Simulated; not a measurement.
CdTe with two functionals, strain tensor (xx, yy, zz, yz, xz, xy) = (+2.51, +0.73, −0.02, +0.96, −0.27, −0.04) %

Base system: CdTe in the zinc blende structure (space group F-43m, No. 216; a = 6.619 Å). Axes: x, y, z lie along the cube axes.

(Cell as relaxed with PBE.)

Levels (PAW, earlier PAW set): PBE (420 eV, no spin-orbit coupling); r2SCAN (500 eV, scalar-relativistic without spin-orbit coupling).

Each level relaxes its own structure.

| base | PBE | r2SCAN |
|---|---|---|
| volume per atom | 36.24 Å³ | 35.26 Å³ |
| lattice parameter a | 6.619 Å | 6.558 Å |
| band gap | 0.58 eV | 1.16 eV |

Perturbation: strain tensor (xx, yy, zz, yz, xz, xy) = (+2.51, +0.73, −0.02, +0.96, −0.27, −0.04) %, atoms relaxed at fixed cell.

| quantity | PBE | r2SCAN |
|---|---|---|
| valence-band top at Γ (three highest levels, from the VBM) | 0.00, -0.09, -0.12 eV | 0.00, -0.09, -0.13 eV |
| gap character | direct at Γ | direct at Γ |
| stress (xx, yy, zz, yz, xz, xy; compression positive) | (-1.29, -0.97, -0.85, -0.35, 0.10, 0.02) GPa | (-1.45, -1.12, -1.00, -0.38, 0.11, 0.02) GPa |

The two agree on the gap character. Neither level is exact; r2SCAN is the comparison here, not a measurement.

With Te present, leaving out spin-orbit coupling can change the band edges. Whether these cells are dynamically stable was not tested. k-point labels follow each cell's own Brillouin zone.
